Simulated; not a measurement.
Tetragonal perovskite PbTiO₃, treated with PBEsol (plane waves, PAW).

Settings: plane-wave cutoff 520 eV, 6×6×6 k mesh, no spin polarisation, scalar-relativistic PAW data made under PBE.

Cell (measured lattice):

Space group P4mm (No. 99); a = b = 3.904 Å, c = 4.152 Å, α = β = γ = 90.00°

```tsv
atom	site	symmetry	x	y	z
Ti	1b	4mm	0.5000	0.5000	0.5365
Pb	1a	4mm	0.0000	0.0000	0.9955
O	1b	4mm	0.5000	0.5000	0.1106
O	2c	2mm.	0.0000	0.5000	0.6157
```

### Question
What does this level give for the polycrystal shear modulus (Hill average), elastic constant C44, elastic constant C11, Poisson ratio, elastic constant C33, elastic constant C12, elastic constant C13 and elastic constant C66?

### Answer

- polycrystal shear modulus (Hill average) = 46.7 GPa
- elastic constant C44 = 48.2 GPa
- elastic constant C11 = 236 GPa
- Poisson ratio = 0.259
- elastic constant C33 = 54.4 GPa
- elastic constant C12 = 97.1 GPa
- elastic constant C13 = 68.8 GPa
- elastic constant C66 = 98.5 GPa

Measured, for comparison: elastic constant C44 69 GPa, elastic constant C11 237 GPa, elastic constant C33 60 GPa, elastic constant C12 90 GPa, elastic constant C13 70 GPa, elastic constant C66 104 GPa (room temperature, no zero-point or thermal correction; as tabulated in arXiv:0803.1729). Computed (rounded) less measured: elastic constant C44 -30 %, elastic constant C11 -0.4 %, elastic constant C33 -9 %, elastic constant C12 +8 %, elastic constant C13 -2 %, elastic constant C66 -5 %. A static lattice is as a rule a little smaller and stiffer than an uncorrected measurement, which narrows the difference in the elastic constant C12 and would widen misses of the other sign.

Note: the cell isn't this level's own, so it is under some stress, which shifts stiffness and frequencies.

Elastic constants are with the ions relaxed.

Spin–orbit coupling is not included; it can shift volumes and moduli of such heavy elements.

Computing time: very roughly 30 core-minutes.

The program is an electronic-structure code.
